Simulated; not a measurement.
**By hand: energy of one form of SiC4 over another**

This concerns the energy of one form of SiC4 over another. The value is E(A) − E(B), in meV per atom.

A: SiC4 (Pn-3m), 10 atoms in the cell; this is a structure built by hand that this text hasn't matched to a measured one.
```yaml
crystal:
  lattice:
    - [5.63490, 0.00000, 0.00000]
    - [0.00000, 5.63490, 0.00000]
    - [0.00000, 0.00000, 5.63490]
  atoms:
    - { symbol: Si, position: [0.00000, 0.00000, 0.00000] }
    - { symbol: Si, position: [0.50000, 0.50000, 0.50000] }
    - { symbol: C, position: [0.18727, 0.18727, 0.18727] }
    - { symbol: C, position: [0.31273, 0.31273, 0.31273] }
    - { symbol: C, position: [0.18727, 0.81273, 0.81273] }
    - { symbol: C, position: [0.31273, 0.68727, 0.68727] }
    - { symbol: C, position: [0.81273, 0.18727, 0.81273] }
    - { symbol: C, position: [0.68727, 0.31273, 0.68727] }
    - { symbol: C, position: [0.81273, 0.81273, 0.18727] }
    - { symbol: C, position: [0.68727, 0.68727, 0.31273] }
```

B: SiC4 (Fd-3m), 10 atoms in the cell; this is a structure built by hand that this text hasn't matched to a measured one.
```
CELL_PARAMETERS angstrom
      0.00000     5.62912     5.62912
      5.62912     0.00000     5.62912
      5.62912     5.62912     0.00000
ATOMIC_POSITIONS crystal
  Si 0.00000 0.00000 0.00000
  Si 0.25000 0.25000 0.25000
  C  0.09361 0.09361 0.09361
  C  0.15639 0.15639 0.15639
  C  0.09361 0.71916 0.09361
  C  0.15639 0.53084 0.15639
  C  0.09361 0.09361 0.71916
  C  0.15639 0.15639 0.53084
  C  0.71916 0.09361 0.09361
  C  0.53084 0.15639 0.15639
```

Method: PAW, neutral cells at 0 K with nuclei at rest, on structures from PBE. The program runs with its default PAW set. Other levels take these structures. The lattices are those relaxed with PBE, so at other levels the solids can be strained, which adds to the spread. A dispersion term (D3(BJ), or D4 for r2SCAN) was computed beside these levels and is taken off wherever the name lacks it.

Total energies of the cells in eV, at zero smearing width. They compare only within one column; the weights balance every element.

```csv
cell,atoms,weight,PBE,PBE+D3(BJ)
A: SiC4 (Pn-3m),10,+1,-3270.89928,-3272.13058
B: SiC4 (Fd-3m),10,−1,-3270.98232,-3271.68410
```

PBE: (-3270.89928) − (-3270.98232) = 0.083 eV; dividing by 10 atoms gives 8 meV/atom.

PBE+D3(BJ): (-3272.13058) − (-3271.68410) = -0.446 eV; dividing by 10 atoms gives -45 meV/atom.

PBE alone leaves out dispersion, which favours the denser form A: with D3(BJ) the order is reversed, and A lies 45 meV per atom below B. So the PBE order shouldn't be trusted here.

What follows from the PBE value, taken by itself: Against the thermal energy at 300 K, k_BT = 25.9 meV, the difference of 8.3 meV per atom is 0.32 k_BT. To turn the order at 1000 K, where k_BT = 86.2 meV, the higher one would need 0.096 k_B per atom more entropy.
